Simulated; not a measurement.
## A computed series for Ti: alloy series

Base system: Ti in the hcp (Mg type) structure (space group P6_3/mmc, No. 194; a = 2.9359 Å, c = 4.6364 Å).

The other end (x = 1) is Hf in the hcp (Mg type) structure (space group P6_3/mmc, No. 194): 22.35 Å³/atom, gap zero.

Hf replaces a fraction x of Ti; each row is one arrangement (x, atoms in the cell, starting space group or random), fully relaxed.

The values are results of Kohn–Sham DFT with the r2SCAN functional, run with PAW and 500 eV plane waves, without spin-orbit coupling, not measurements.

Notes on the quantities. deviation of the volume from the linear: Vegard-type) interpolation.

```tsv
change	shortest interatomic distance	deviation of the volume from the linear
base	2.872 Å	–
x(Hf) = 0.167, 6 atoms, P-62m	2.890 Å	+0.1 %
x(Hf) = 0.25, 8 atoms, Pmm2	[?]	+0.3 %
x(Hf) = 0.5, 8 atoms, P2_1/m	2.934 Å	+0.1 %
x(Hf) = 0.75, 8 atoms, Pmmn	3.019 Å	+0.3 %
```

Q: What belongs in the blanks?

A: 
- x(Hf) = 0.25, 8 atoms, Pmm2, shortest interatomic distance: 2.887 Å

The cells at x = 0.25 and 0.75 were run on a coarser exchange-correlation grid than the other cells and both ends, so the small differences between the volume deviations may be partly numerical. These are small ordered cells, not random alloys; other orderings at the same x differ. Whether these cells are dynamically stable was not tested. All final runs are without spin polarisation.
